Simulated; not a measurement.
The reference is ZrSe$_{2}$ in the CdI2 type structure (space group P-3m1, No. 164; a = 3.660 Å, c = 5.841 Å; layered, stacked along the Cartesian z axis; relaxed with 0.1 eV smearing). Axes: x lies along a and z along c of the hexagonal cell.

Level of theory: PBEsol-D3(BJ), PAW, 420 eV (spin-orbit coupling left out).

One thing is altered: tensor shear ε_xz = +1.14 % (engineering shear γ = 0.0228), atoms relaxed at fixed cell.

Task: Predict the stress tensor and what it implies for the stiffness.

Result: Stress of the strained cell less that of the base (GPa, compression positive):
```
    0.0     0.1    -0.5
    0.1     0.0     0.0
   -0.5     0.0     0.1
```

Then −Δσ/γ with γ = 2ε = 0.0228 gives relaxed-ion elastic constants: C55 ≈ 23 GPa.

No phonon test of stability was made. The final runs are not spin-polarised.
